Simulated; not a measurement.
**Fe: pressure 10 GPa**

Consider Fe in the bcc (W type) structure (space group Im-3m, No. 229; a = 2.787 Å; ferromagnetic).

Now apply this change: a hydrostatic pressure of 10 GPa.

Computed with plane-wave PAW DFT at the PBEsol level (unnamed code 420 eV), scalar-relativistic without spin-orbit coupling. k-mesh 23×23×23 (Γ-centred); smearing 0.05 eV (Fermi–Dirac).

Volume per atom: 10.39 Å³ (base 10.82 Å³)
Density: 8.93 g/cm³ (base 8.57 g/cm³)
Shortest interatomic distance: 4.499 bohr (base 4.561 bohr)
Enthalpy H = E + PV relative to the base's energy: +0.66 eV/atom
Band gap: zero (base zero)
Magnetic state: ferromagnetic (base ferromagnetic)
Largest site moment: 2.04 μB (base 2.12 μB)

Cost of the whole job for the changed cell (relaxation, final SCF and bands): around 40 core-seconds (rough).

The magnetic state is the one reached from the starting moments; the real material's order can differ, and small cells can't hold many antiferromagnetic ones. Load acts through the strain it causes; cell and atoms are relaxed under it. Stability against distortions was not tested. Competing high-pressure phases were not computed. The base started in Fmmm and relaxed to Im-3m at this level.
